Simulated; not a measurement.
Start from La$_{2}$O$_{3}$ (space group P-3m1, No. 164; a = 3.9065 Å, c = 6.0394 Å).

The change: a hydrostatic pressure of 15 GPa.

Levels (PAW, earlier PAW set): PBEsol (420 eV, scalar-relativistic without spin-orbit coupling); PBEsol+SOC (600 eV, spin-orbit coupling included).

The geometry is relaxed with PBEsol.

| Quantity | Result |
|---|---|
| PBEsol band gap | 3.69 eV |
| PBEsol smallest direct gap | 3.82 eV |
| PBEsol width of the top valence band | 0.54 eV |

Problem. What does PBEsol+SOC give at this geometry for the band gap, smallest direct gap and width of the top valence band?

Solution. The band gap decreases by 0.02 eV to 3.67 eV; the smallest direct gap falls by 0.02 eV (3.82 eV → 3.80 eV); the width of the top valence band decreases by 0.03 eV, from 0.54 eV to 0.51 eV.

Single points use the geometry relaxed with PBEsol. Their cutoffs differ, which shifts pressures a little. Differences between runs with and without spin-orbit coupling are approximate. Load acts through the strain it causes; cell and atoms are relaxed under it. No phonon test of stability was made. No other phases were tried under pressure.
